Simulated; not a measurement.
MoSe2 (P-6m2, No. 187, 3 atoms in the cell; start mp-1023934; a measured phase of this formula has another space group), treated with PBE0 (plane waves, PAW).

Run with plane-wave cutoff 460 eV, 9×9×2 k mesh (along the axes of the cell as run), Fermi–Dirac smearing 0.01 eV, no spin polarisation, scalar-relativistic PAW data made under PBE.

Cell (relaxed with PBEsol):

```
MoSe2
1.0
    3.26739     0.00000     0.00000
   -1.63369     2.82964     0.00000
    0.00000     0.00000    17.59449
Mo Se
1 2
Direct
  0.00000   0.00000   0.00000
  0.33333   0.66667   0.09452
  0.33333   0.66667   0.90548
```

Task: Predict the band gap and direct gap at Γ.

Result: 
* **band gap**: 2.70 eV (on the SCF k mesh)
* **direct gap at Γ**: 4.82 eV

Note: cell and atoms aren't relaxed at this level (largest force component 0.15 eV/Å); the cell has widely spaced layers and the level no dispersion term, so their spacing and the moduli can rest on weak binding.

Spin–orbit coupling is not included.

Computed values are for the static lattice.

The result took roughly 5 core-minutes.

A start named mp-… is a Materials Project structure, which need not be a measured phase.
